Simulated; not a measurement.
# Zone-centre phonon calculation of SrNb (P4/mmm, 2 atoms in the cell) at several settings

```yaml
crystal:
  lattice:
    - [3.78259, 0.00000, 0.00000]
    - [0.00000, 3.78259, 0.00000]
    - [0.00000, 0.00000, 4.95790]
  atoms:
    - { symbol: Sr, position: [0.50000, 0.50000, 0.50000] }
    - { symbol: Nb, position: [0.00000, 0.00000, 0.00000] }
```

Base: PBEsol, default PAW files made with PBE. Its settings: basis.ecutwfc = 420 eV; kpoints.mp_grid.grid = 6 6 5; kpoints.mp_grid.shift = 0.5 0.5 0.5; hamiltonian.xc = pbesol; hamiltonian.pseudopotentials = {kind: paw} (the program's default PAW files); scf.occupations.method = methfessel_paxton; scf.occupations.width = 0.272 eV. Starting volume 35.47 Å³ per atom.

Each line gives the change from the base single point and the result:

- kpoints.mp_grid.grid: 6 6 5 → 3 3 2; phonons.method: default → dfpt: zone-centre frequencies (cm⁻¹; negative means imaginary) 0, 0, 0, 57, 96, 96.
- scf.convergence.dr2_threshold: default (1e-07 eV) → 0.0001 eV; phonons.method: default → dfpt: zone-centre frequencies (cm⁻¹; negative means imaginary) 0, 0, 0, 100, 100, 100.

The starting cell was generated: these elements placed on a structure prototype, without a prior relaxation; it need not be a known phase or ordering of this composition. Spin polarisation is off. In the base run, with a pressure of about -9 GPa the cell is away from its equilibrium volume at this level.

Frequencies belong to this unrelaxed cell. The two phonon runs differ in both k-mesh and SCF threshold, so their difference can't be put down to the threshold alone. The 3 3 2 mesh is coarse for a metal, and convergence with the mesh isn't shown.

Left out of this page: 1 run of the series outside the window shown, repeating another row's setting, or not comparable.

Keys are those of the program.
